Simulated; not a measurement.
Band offset of ZnSe/CdS (110) on ZnSe by the potential line-up, from a (110) superlattice of 7 layers of ZnSe and 7 of CdS (both in the zinc blende type), in-plane lattice that of ZnSe; the cell holds Zn7Se7Cd7S7 (CdS held in this type, which need not be the stable form). Offsets are the edge of CdS less that of ZnSe.

Values marked by level come from PBE (plane waves to 420 eV, PAW); HSE06 (plane waves to 420 eV, PAW). Geometries and values that name no level are of the first. Scalar-relativistic, without spin–orbit coupling; PBE gaps are too small against experiment. Its k-point mesh 6×4×1, Fermi–Dirac width 0.01 eV. HSE06 ran on meshes of its own (5×4×5); its edges and gaps are taken over the mesh and over extra points off it, mostly where PBE has its edges.

| quantity (eV) | ZnSe | CdS |
|---|---|---|
| valence edge over the bulk's mean potential (HSE06) | 0.737 | 0.623 |
| conduction edge over the same (HSE06) | 2.991 | 2.617 |

In the superlattice the mean electrostatic potential energy in CdS lies -0.164 eV against that in ZnSe (PBE).

Q: Work out the offsets and the type of alignment.

A: Valence: 0.623 − (0.737) + (-0.164) = -0.28 eV. Conduction: 2.617 − (2.991) + (-0.164) = -0.54 eV. The junction is type II (staggered).
